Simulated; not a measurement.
Start of a relaxation of Rh-slab on Ru-slab (a run towards one local minimum of the spacing) (facing atoms over hollows or bridges; layers strained to one cell):

```xyz
8
Lattice="2.6675 0.0000 0.0000 -1.3338 2.3101 0.0000 0.0000 0.0000 33.2190" Properties=species:S:1:pos:R:3 pbc="T T T"
Ru     0.0000     1.5401     9.0000
Ru     1.3338     0.7701    11.1350
Ru     0.0000     1.5401    13.2700
Ru     1.3338     0.7701    15.4050
Rh     0.0000     0.0000    17.6550
Rh     1.3338     0.7701    19.8432
Rh     0.0000     1.5401    22.0313
Rh     0.0000     0.0000    24.2195
```

These are PBE+D3(BJ) (plane waves to 420 eV, PAW) values and carry that method's errors. Scalar-relativistic, without spin–orbit coupling; the runs are not spin-polarised. Its k-point mesh 18×18×1, Fermi–Dirac width 0.05 eV. A dipole correction is on.

Held fixed: the whole cell; x and y of atoms 7, 8 are held; free forces relaxed under 0.012 eV/Å.

Task: What does it relax into, and how much energy is released?

Result: The energy falls by 0.024 eV, and the end has space group P3m1, which the start had and the run cannot lower; the largest move of an atom within the cell is 0.043 Å (Ru1).

```xyz
8
Lattice="2.6675 0.0000 0.0000 -1.3338 2.3101 0.0000 0.0000 0.0000 33.2190" Properties=species:S:1:pos:R:3 pbc="T T T"
Ru     0.0000     1.5401     9.0434
Ru     1.3338     0.7700    11.1335
Ru     0.0000     1.5401    13.2741
Ru     1.3338     0.7700    15.4228
Rh     0.0000     0.0000    17.6210
Rh     1.3338     0.7700    19.8459
Rh     0.0000     1.5401    22.0226
Rh     0.0000     0.0000    24.1957
```
